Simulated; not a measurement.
## silicon: the defect Be on the Si site + 1 H

Level of theory: PBE, PAW (plane waves to 420 eV). A 2×2×2 supercell of 64 sites was used; the energies come from a 2×2×2 shifted sampling of its zone. Sites at the start: the Si site; H antibonding at the neighbour. In all three charge states H ended between two Si atoms, bonded to both (1.58 and 1.66 Å at charge 0). Finite-size correction: monopole term and site-potential alignment. Dielectric constants: PBE linear response of the host. Host gap at this level: 0.61 eV. Finite-size and sampling errors can reach tenths of an eV here. Levels are measured in PBE's own, too narrow, gap. Spin–orbit coupling is left out. Each state is the lowest found from its start.

Formation energies E_f are given with the Fermi level at the valence-band maximum. Chemical conditions: host crystal and elements as references (Δμ(Si) = 0.00 eV, Δμ(Be) = 0.00 eV, Δμ(H) = 0.00 eV; Be taken from its element, since no compound that bounds it was computed at this level; H taken from its element, since no compound that bounds it was computed at this level; only phases computed here count, gases as isolated molecules at 0 K). Reference phases: Be: hcp Be, H: H2 molecule in a box, Si: silicon.

```json
[
 {"charge": "+1†", "moment (μB)": "not spin-polarised", "point group": "–", "largest move off a lattice site (Å)": "0.41", "image correction with alignment (eV)": "-0.03", "E_f, host crystal and elements as references (eV)": "–"},
 {"charge": "0†", "moment (μB)": "quenched", "point group": "–", "largest move off a lattice site (Å)": "0.43", "image correction with alignment (eV)": "0.02", "E_f, host crystal and elements as references (eV)": "2.50"},
 {"charge": "−1", "moment (μB)": "not spin-polarised", "point group": "near Cs", "largest move off a lattice site (Å)": "0.46", "image correction with alignment (eV)": "0.22", "E_f, host crystal and elements as references (eV)": "2.50"}
]
```

† Not settled in this cell, so no level is given: charge +1: carriers not clearly localised, level within 0.1 eV of a band edge or past it; charge 0: a level filled in part, carriers not clearly localised, level within 0.1 eV of a band edge or past it.

Monopole and alignment terms vanish for a neutral cell, so the 0.02 eV listed at charge 0, which its E_f includes, has no meaning as an image correction; it is well within the errors named above.

Point groups are those of the whole cell at tolerances of 0.03 and 0.1 Å ("near" where only the looser one holds); none is given for unsettled states.

Starting moments that weren't kept: charge 0 began with 1 μB and ended with 0.0.

Not the lowest form: the same atoms on another site or from another start ended lower, by 0.71 eV at charge +1; by 0.72 eV at charge 0; by 0.75 eV at charge −1. The formation energies above are those of this configuration alone.
